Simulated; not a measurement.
VIr₃ (space group P6_3/mmc, No. 194; a cell from a computed database, its experimental status unchecked)

```
CELL_PARAMETERS angstrom
      5.40154     0.00000     0.00000
     -2.70077     4.67787     0.00000
      0.00000     0.00000     4.31003
ATOMIC_POSITIONS crystal
  V  0.33333 0.66667 0.75000
  V  0.66667 0.33333 0.25000
  Ir 0.16748 0.33495 0.25000
  Ir 0.83252 0.66505 0.75000
  Ir 0.83252 0.16748 0.75000
  Ir 0.16748 0.83252 0.25000
  Ir 0.66505 0.83252 0.25000
  Ir 0.33495 0.16748 0.75000
```

All numbers come from PBEsol (PAW; 420 eV plane waves; without spin-orbit coupling). k-mesh 10×10×11 (Γ-centred); smearing 0.05 eV (Fermi–Dirac).

Volume per atom: 13.61 Å³
Density: 19.14 g/cm³
Band gap: zero
Total energy: -9571.117 eV/atom (σ→0; compares only within this code and set-up)

Stability against distortions was not tested. Seeded moments were not kept for the base. The final runs are not spin-polarised.
